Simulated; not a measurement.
The reference is AgCl in the rock salt structure (space group Fm-3m, No. 225).

```xyz
2
Lattice="0.0000 2.7237 2.7237 2.7237 0.0000 2.7237 2.7237 2.7237 0.0000" Properties=species:S:1:pos:R:3 pbc="T T T"
Ag     0.0000     0.0000     0.0000
Cl     2.7237     2.7237     2.7237
```

Cartesian axes are those of the cell as printed.

Method: PBEsol/PAW, no SOC.

Before the change:

```
Property                Value
-------------------  --------
Smallest direct gap   3.03 eV
Band gap              0.72 eV
Pressure             0.00 GPa
```

The change: a pure shear with ε_xy = ε_yx = 0.0086, atoms relaxed at fixed cell.

**Question.** What does the calculation give for the smallest direct gap, band gap and pressure after the change?

**Answer.** The smallest direct gap falls by 0.02 eV to 3.01 eV; the band gap drops by 0.017 eV (0.72 eV → 0.71 eV); the pressure (mean of the normal stresses, compression positive) is still 0.00 GPa.

The cells carry an imposed strain or load. No phonon test of stability was made.
